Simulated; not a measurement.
The parent structure is AlSb in the zinc blende structure (space group F-43m, No. 216; a = 6.157 Å).

One thing is altered: every lattice vector is shortened by 4.54 %; the atoms relax in the strained cell.

Levels (PAW, earlier PAW set): PBEsol (420 eV, no SOC); r2SCAN (500 eV, without spin-orbit coupling); HSE06 (420 eV, no spin-orbit coupling); PBEsol+SOC (420 eV, noncollinear with spin-orbit coupling); HSE06+SOC (420 eV, with spin-orbit coupling).

One geometry, relaxed with PBEsol, under each level:

Notes on the quantities. hole mass: degenerate bands, along [100].

The valence-band top lists the three highest levels at Γ (Kramers pairs under SOC), from the VBM.

```json
[
 {"level": "PBEsol", "band gap": "0.86 eV", "lowest conduction level above the VBM at special points": "X 0.86 eV; U 1.48 eV; K 1.48 eV; L 1.69 eV", "valence-band top at Γ": "0.00, 0.00, 0.00 eV", "electron mass": "2.4 mₑ along k, 0.21 mₑ across (at X)", "hole mass": "0.13, 0.31, 0.31 mₑ (at Γ)", "pressure": "10.16 GPa"},
 {"level": "r2SCAN", "band gap": "1.24 eV", "lowest conduction level above the VBM at special points": "X 1.24 eV; U 1.86 eV; K 1.86 eV; L 2.18 eV", "valence-band top at Γ": "–", "electron mass": "–", "hole mass": "0.15, 0.30, 0.30 mₑ (at Γ)", "pressure": "11.43 GPa"},
 {"level": "HSE06", "band gap": "1.49 eV", "lowest conduction level above the VBM at special points": "X 1.49 eV; U 2.14 eV; K 2.14 eV; Γ 3.58 eV", "valence-band top at Γ": "–", "electron mass": "–", "hole mass": "–", "pressure": "–"},
 {"level": "PBEsol+SOC", "band gap": "0.64 eV", "lowest conduction level above the VBM at special points": "X 0.64 eV; U 1.25 eV; K 1.25 eV; L 1.47 eV", "valence-band top at Γ": "0.00, 0.00, -0.73 eV", "electron mass": "2.5 mₑ along k, 0.22 mₑ across (at X)", "hole mass": "0.15, 0.28 mₑ (at Γ)", "pressure": "10.12 GPa"},
 {"level": "HSE06+SOC", "band gap": "1.25 eV", "lowest conduction level above the VBM at special points": "X 1.25 eV; U 1.89 eV; K 1.89 eV; Γ 3.34 eV", "valence-band top at Γ": "0.00, 0.00, -0.77 eV", "electron mass": "–", "hole mass": "–", "pressure": "–"}
]
```

Single points use the geometry relaxed with PBEsol. Their cutoffs differ, which shifts pressures a little. HSE06 was sampled on its mesh, a few special points and the semilocal edge points, so its gap is an upper bound. The HSE06 rows, with and without spin-orbit coupling, leave out the level at L, so they don't show that Γ lies below L. Differences between runs with and without spin-orbit coupling are approximate. Spin-orbit coupling, missing from the scalar runs, can matter with Sb. Effective masses come from finite differences of ±0.01 Å⁻¹. Along k means along the line from Γ to the band edge. Whether these cells are dynamically stable was not tested.
